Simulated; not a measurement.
# SrHfO3: response to strain

Start from SrHfO₃ (space group Imma, No. 74; a = 5.7679 Å, b = 8.0987 Å, c = 5.7855 Å; a cell from a computed database, its experimental status unchecked). Axes: x, y, z lie along a, b, c of the conventional cell.

Strains are applied to the cell and any free atomic positions relax; under biaxial strain the out-of-plane vector relaxes too; under stress the whole cell relaxes.

All numbers come from PBEsol, PAW, 420 eV (no spin-orbit coupling).

Notes on the quantities. energy relative to the base: free energy F.

```tsv
variant	band gap	volume per atom	energy relative to the base
base	4.00 eV	13.51 Å³	0 meV/atom
biaxial strain −1.14 %, plane normal [001], relaxed out of plane	3.94 eV	13.30 Å³	+3.3 meV/atom
isotropic strain −0.81 %	___	13.19 Å³	___
uniaxial stress, 5 GPa compression along z	4.04 eV	13.41 Å³	+4.1 meV/atom
```

Task: Some entries are withheld; estimate them.

Result: 
- isotropic strain −0.81 %, band gap: 4.02 eV
- isotropic strain −0.81 %, energy relative to the base: +4.2 meV/atom

Spin-orbit coupling, missing from the scalar runs, can matter with Hf. Stability under load was not tested beyond the relaxation.
